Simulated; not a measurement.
Start from HgS in the zinc blende structure (space group F-43m, No. 216; a = 5.992 Å). Axes: x, y, z lie along the cube axes.

Computed with PBE, no spin-orbit coupling.

For the base:

| Property | Result |
|---|---|
| Volume per atom | 26.89 Å³ |
| Band gap | zero |

Perturbation: biaxial strain +2.50 %, plane normal [001], relaxed out of plane (Cartesian); in-plane vectors clamped, the third vector and the atoms free.

Q: Estimate the effect on the volume per atom.

A: The volume per atom grows by 0.31 Å³, from 26.89 Å³ to 27.20 Å³.

Q: What does the calculation give for the band gap after the change?

A: The band gap is still zero.

Spin-orbit coupling, missing from the scalar runs, can matter with Hg. Stability against distortions was not tested. All final runs are without spin polarisation. Gaps under 0.05 eV, about the width of the smearing, are given as zero. The zero or small gap of HgS can change with the level of theory.
